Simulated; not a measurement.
Functionals compared on the (22-41) surface of hcp Zn in its 1x1 cell, outermost plane spacing 0.33 Å in the ideal cut, in the program (plane waves, PAW). The structure was relaxed with PBE, which moved outer atoms far from their ideal sites, also sideways, so the slab is strongly rearranged and no longer the ideal cut; the other rows are single points on it. Cutoff 420 eV (500 eV for r2SCAN).

Model: 33-atom slab, 10.5 Å thick at the start (thin: gaps and levels are the slab's own), 9x4x1 mesh, Fermi-Dirac 0.1 eV, dipole correction, all atoms relaxed; no symmetry held; no spin, no spin-orbit, no U. These notes are the PBE run's.

| functional | work function of the top face (eV) | rough cost of the single point |
|---|---|---|
| PBE | 4.17 | – |
| LDA | 4.49 | very roughly 16 core-minutes |
| PBEsol | 4.28 | around 16 core-minutes (rough) |
| RPBE | 4.03 | roughly 16 core-minutes |
| r2SCAN | 4.26 | around 30 core-minutes (rough) |

The program is an electronic-structure code.
